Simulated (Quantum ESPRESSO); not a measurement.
Worked example: self-consistent single point of a (110) slab of CdS (cut from a parent of space group no. 186; 16 atoms in the cell) in Quantum ESPRESSO

Level of theory: LDA (PZ), GBRV 1.5 ultrasoft (LDA) pseudopotentials (plane waves; Quantum ESPRESSO).

The input file:

```fortran
&CONTROL
  calculation = 'scf',
  prefix = 'run',
  outdir = './tmp',
  pseudo_dir = './',
  tprnfor = .true.,
  tefield = .true.,
  dipfield = .true.,
/
&SYSTEM
  ibrav = 0,
  nat = 16,
  ntyp = 2,
  ecutwfc = 40,
  ecutrho = 200,
  occupations = 'smearing',
  smearing = 'fd',
  degauss = 0.0036749,
  edir = 3,
  emaxpos = 0.970,
  eopreg = 0.05,
  eamp = 0.0,
/
&ELECTRONS
  conv_thr = 1.0d-9,
  mixing_beta = 0.3,
  mixing_mode = 'local-TF',
/
ATOMIC_SPECIES
Cd   112.4140  cd_lda_v1.uspp.F.UPF
S     32.0600  s_lda_v1.4.uspp.F.UPF
ATOMIC_POSITIONS {crystal}
Cd    0.499780000    0.416667000    0.307632000
Cd    0.999780000    0.083333000    0.307632000
Cd    0.499780000    0.916667000    0.435877000
Cd    0.999780000    0.583333000    0.435877000
Cd    0.499780000    0.416667000    0.564123000
Cd    0.999780000    0.083333000    0.564123000
Cd    0.499780000    0.916667000    0.692368000
Cd    0.999780000    0.583333000    0.692368000
S     0.123220000    0.416667000    0.307632000
S     0.623220000    0.083333000    0.307632000
S     0.123220000    0.916667000    0.435877000
S     0.623220000    0.583333000    0.435877000
S     0.123220000    0.416667000    0.564123000
S     0.623220000    0.083333000    0.564123000
S     0.123220000    0.916667000    0.692368000
S     0.623220000    0.583333000    0.692368000
K_POINTS {automatic}
3 2 1  0 0 0
CELL_PARAMETERS {angstrom}
   6.814874000     0.000000000     0.000000000
   0.000000000     7.258189000     0.000000000
   0.000000000     0.000000000    16.253200000
```

The program printed (abridged):

```
     Presently no symmetry can be used with electric field
     G-vector sticks info
     --------------------
     sticks:   dense  smooth     PW     G-vecs:    dense   smooth      PW
     Sum        2805    2241    615               259007   185443   26447

     bravais-lattice index     =            0
     lattice parameter (alat)  =      12.8782  a.u.
     unit-cell volume          =    5425.2728 (a.u.)^3
     number of atoms/cell      =           16
     number of atomic types    =            2
     number of electrons       =       144.00
     number of Kohn-Sham states=           86
     kinetic-energy cutoff     =      40.0000  Ry
     charge density cutoff     =     200.0000  Ry
     scf convergence threshold =      1.0E-09
     mixing beta               =       0.3000
     number of iterations used =            8  local-TF  mixing
     Exchange-correlation=  SLA  PZ   NOGX NOGC
                           (   1   1   0   0   0   0   0)

     crystal axes: (cart. coord. in units of alat)
               a(1) = (   1.000000   0.000000   0.000000 )
               a(2) = (   0.000000   1.065051   0.000000 )
               a(3) = (   0.000000   0.000000   2.384960 )

     reciprocal axes: (cart. coord. in units 2 pi/alat)
               b(1) = (  1.000000  0.000000  0.000000 )
               b(2) = (  0.000000  0.938922  0.000000 )
               b(3) = (  0.000000  0.000000  0.419294 )

     ./cd_lda_v1.uspp.F.UPF
     Pseudo is Ultrasoft + core correction, Zval = 12.0
     Using radial grid of  889 points,  6 beta functions with:
     Q(r) pseudized with  6 coefficients,  rinner =    1.000   1.000   1.000
                                                       1.000   1.000

     ./s_lda_v1.4.uspp.F.UPF
     Pseudo is Ultrasoft + core correction, Zval =  6.0
     Using radial grid of  907 points,  6 beta functions with:
     Q(r) pseudized with  8 coefficients,  rinner =    1.300   1.300   1.300
   [... lines left out ...]
        14        S      tau(  14) = (   0.6232200   0.0887539   1.3454106  )
        15        S      tau(  15) = (   0.1232200   0.9762972   1.6512698  )
        16        S      tau(  16) = (   0.6232200   0.6212794   1.6512698  )

     number of k points=     4  Fermi-Dirac smearing, width (Ry)=  0.0037
                       cart. coord. in units 2pi/alat
        k(    1) = (   0.0000000   0.0000000   0.0000000), wk =   0.3333333
        k(    2) = (   0.0000000  -0.4694610   0.0000000), wk =   0.3333333
        k(    3) = (   0.3333333   0.0000000   0.0000000), wk =   0.6666667
        k(    4) = (   0.3333333  -0.4694610   0.0000000), wk =   0.6666667

     Dense  grid:   259007 G-vectors     FFT dimensions: (  60,  64, 144)

     Smooth grid:   185443 G-vectors     FFT dimensions: (  54,  60, 125)

     Initial potential from superposition of free atoms

     starting charge     139.9995, renormalised to     144.0000

     negative rho (up, down):  1.540E-01 0.000E+00

     Adding external electric field

     Computed dipole along edir(3) :
        Dipole                0.0001 Ry au,          0.0002 Debye
        Dipole field          0.0000 Ry au,

        Potential amp.       -0.0000 Ry
        Total length         29.1784 bohr
     Self-consistent Calculation

     iteration #  1     ecut=    40.00 Ry     beta= 0.30
     Davidson diagonalization with overlap
     ethr =  1.00E-02,  avg # of iterations =  3.5

     Threshold (ethr) on eigenvalues was too large:
     Diagonalizing with lowered threshold

     Davidson diagonalization with overlap
     ethr =  6.83E-04,  avg # of iterations =  2.0

     negative rho (up, down):  1.488E-01 0.000E+00

     Adding external electric field

     Computed dipole along edir(3) :
        Dipole                0.0012 Ry au,          0.0031 Debye
        Dipole field          0.0000 Ry au,

        Potential amp.       -0.0002 Ry
        Total length         29.1784 bohr

     total energy              =   -1109.37943015 Ry
     estimated scf accuracy    <       0.98106882 Ry

     iteration #  2     ecut=    40.00 Ry     beta= 0.30
     Davidson diagonalization with overlap
     ethr =  6.81E-04,  avg # of iterations =  1.0

     negative rho (up, down):  1.367E-01 0.000E+00

     Adding external electric field

   [... lines left out ...]

     iteration # 19     ecut=    40.00 Ry     beta= 0.30
     Davidson diagonalization with overlap
     ethr =  1.84E-12,  avg # of iterations =  4.5

     negative rho (up, down):  1.527E-01 0.000E+00

     Adding external electric field

     Computed dipole along edir(3) :
        Dipole                0.0001 Ry au,          0.0003 Debye
        Dipole field          0.0000 Ry au,

        Potential amp.       -0.0000 Ry
        Total length         29.1784 bohr

     total energy              =   -1109.18832514 Ry
     estimated scf accuracy    <          1.0E-09 Ry

     iteration # 20     ecut=    40.00 Ry     beta= 0.30
     Davidson diagonalization with overlap
     ethr =  7.25E-13,  avg # of iterations =  3.2

     negative rho (up, down):  1.527E-01 0.000E+00

     Adding external electric field

     Computed dipole along edir(3) :
        Dipole                0.0002 Ry au,          0.0004 Debye
        Dipole field          0.0000 Ry au,

        Potential amp.       -0.0000 Ry
        Total length         29.1784 bohr
     End of self-consistent calculation

          k = 0.0000 0.0000 0.0000 ( 23183 PWs)   bands (ev):

   -12.2692 -11.9828 -11.9656 -11.9597 -11.4211 -11.4053 -11.2963 -11.2957
    -7.8428  -7.8359  -7.8358  -7.8187  -7.8052  -7.7627  -7.7531  -7.7508
    -7.7213  -7.7204  -7.7077  -7.6911  -7.6832  -7.6719  -7.6658  -7.6153
    -7.6043  -7.6001  -7.5829  -7.5736  -7.5653  -7.5626  -7.5585  -7.5419
    -7.5090  -7.4521  -7.4363  -7.4057  -7.3799  -7.3699  -7.3686  -7.3372
    -7.3205  -7.2970  -7.1158  -7.0951  -7.0947  -6.9429  -6.9132  -6.9067
    -4.2799  -4.0524  -3.8738  -3.6176  -3.5462  -3.3997  -2.8870  -2.7549
    -2.4454  -2.2679  -2.0932  -1.9571  -1.7242  -1.5630  -1.5366  -1.4444
    -1.1314  -1.0493  -0.9389  -0.8158  -0.5161  -0.4433  -0.3981  -0.3607
     0.6576   1.6942   1.9593   2.1220   3.2166   3.7464   4.0196   4.0729
     4.5780   4.7863   4.8000   5.0835   5.3826   5.5616

          k = 0.0000-0.4695 0.0000 ( 23176 PWs)   bands (ev):

   -12.1369 -12.1369 -11.9388 -11.9388 -11.4272 -11.4272 -11.2914 -11.2913
    -7.8171  -7.8171  -7.8058  -7.8058  -7.7713  -7.7713  -7.7448  -7.7447
    -7.7289  -7.7289  -7.6879  -7.6878  -7.6756  -7.6756  -7.6304  -7.6304
    -7.6130  -7.6130  -7.5945  -7.5945  -7.5575  -7.5575  -7.5300  -7.5300
    -7.5059  -7.5058  -7.4237  -7.4237  -7.3997  -7.3997  -7.3577  -7.3577
    -7.3034  -7.3033  -7.2743  -7.2743  -7.0032  -7.0032  -6.8970  -6.8970
    -4.0627  -4.0627  -3.8486  -3.8486  -3.1363  -3.1363  -2.6914  -2.6914
    -2.4636  -2.4636  -2.2094  -2.2094  -1.8976  -1.8976  -1.2676  -1.2676
    -0.9870  -0.9870  -0.8255  -0.8255  -0.6581  -0.6581  -0.4424  -0.4424
     1.7157   1.7157   2.2101   2.2101   3.1446   3.1446   3.8152   3.8152
     4.5473   4.5473   4.9377   4.9377   5.0770   5.0771

   [... 2 blocks of this kind left out ...]

     the Fermi energy is     0.1710 ev

!    total energy              =   -1109.18832514 Ry
     estimated scf accuracy    <          2.1E-10 Ry
     smearing contrib. (-TS)   =      -0.00000171 Ry
     internal energy E=F+TS    =   -1109.18832343 Ry

     The total energy is F=E-TS. E is the sum of the following terms:
   [... lines left out ...]

     negative rho (up, down):  1.527E-01 0.000E+00

     Forces acting on atoms (cartesian axes, Ry/au):

     atom    1 type  1   force =    -0.02268959   -0.03447483    0.04427877
     atom    2 type  1   force =    -0.02268935    0.03447546    0.04427920
     atom    3 type  1   force =     0.00238756    0.00324141   -0.00592805
     atom    4 type  1   force =     0.00238757   -0.00324179   -0.00592814
     atom    5 type  1   force =     0.00238894    0.00324404    0.00592600
     atom    6 type  1   force =     0.00238892   -0.00324395    0.00592588
     atom    7 type  1   force =    -0.02268947   -0.03447492   -0.04427489
     atom    8 type  1   force =    -0.02268966    0.03447528   -0.04427759
     atom    9 type  2   force =     0.01605823   -0.00990636   -0.00825917
     atom   10 type  2   force =     0.01605822    0.00990618   -0.00825920
     atom   11 type  2   force =     0.00424295   -0.00825084   -0.01382539
     atom   12 type  2   force =     0.00424290    0.00825074   -0.01382523
     atom   13 type  2   force =     0.00424309   -0.00825144    0.01382568
     atom   14 type  2   force =     0.00424307    0.00825115    0.01382583
     atom   15 type  2   force =     0.01605832   -0.00990647    0.00825816
     atom   16 type  2   force =     0.01605830    0.00990634    0.00825813

     Total force =     0.132916     Total SCF correction =     0.000034

   JOB DONE.
```

The run converged in 20 iterations.

The starting cell comes from a database of computed structures (which also holds hypothetical and non-ambient phases and stackings), without a prior relaxation at this level. The slab is cut from that crystal, and its faces are unrelaxed. Its lattice was rescaled in the plane by a random factor within 2.5 % of one. Spin polarisation is off, though cut faces can carry moments; a gap of a slab can lie between surface states. Forces in this geometry exceed 1 eV/Å.

Cost on one core of a shared machine: roughly 9 min.
